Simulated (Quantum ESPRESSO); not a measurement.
Convergence test for AlPt (P2_13, 8 atoms in the cell)

```
CELL_PARAMETERS angstrom
      4.87893     0.00000     0.00000
      0.00000     4.87893     0.00000
      0.00000     0.00000     4.87893
ATOMIC_POSITIONS crystal
  Al 0.84403 0.84403 0.84403
  Al 0.65597 0.15597 0.34403
  Al 0.34403 0.65597 0.15597
  Al 0.15597 0.34403 0.65597
  Pt 0.15506 0.15506 0.15506
  Pt 0.34494 0.84494 0.65506
  Pt 0.65506 0.34494 0.84494
  Pt 0.84494 0.65506 0.34494
```

Computed with LDA (PW92), PseudoDojo standard norm-conserving (LDA) pseudopotentials (plane waves; Quantum ESPRESSO).

The starting cell comes from a database of computed structures (which also holds hypothetical and non-ambient phases and stackings), without a prior relaxation at this level. Spin polarisation is off. In the base run, with a pressure of about -6 GPa the cell is away from its equilibrium volume at this level.

Held fixed: ecutwfc = 85 Ry; occupations = smearing; smearing = methfessel-paxton; degauss = 0.019992 Ry; potentials = {Al: Al.upf, Pt: Pt.upf}; conv_thr = 1e-10 Ry; mixing_beta = 0.4.

ΔF is the free energy per atom less that of the last row (automatic 9 9 9 0 0 0).

| K_POINTS | ΔF (meV/atom) | pressure (GPa) | largest force (eV/Å) | k-points | plane waves |
|---|---|---|---|---|---|
| automatic 1 1 1 0 0 0 | 663.7 | 0.70 | 0.517 | 1 | 10395 |
| automatic 2 2 2 0 0 0 | 81.4 | -5.58 | 0.050 | 4 | 10432 |
| automatic 3 3 3 0 0 0 | 5.4 | -6.21 | 0.107 | 4 | 10395 |
| automatic 4 4 4 0 0 0 | -8.0 | -5.97 | 0.020 | 11 | 10432 |
| automatic 5 5 5 0 0 0 | -1.08 | -6.00 | 0.030 | 11 | 10403 |
| automatic 6 6 6 0 0 0 | -1.22 | -6.05 | 0.032 | 24 | 10432 |
| automatic 7 7 7 0 0 0 | -0.51 | -6.08 | 0.040 | 24 | 10403 |
| automatic 8 8 8 0 0 0 | -0.21 | -6.05 | 0.035 | 45 | 10432 |
| automatic 9 9 9 0 0 0 | 0.00 | -6.07 | 0.037 | 45 | 10398 |
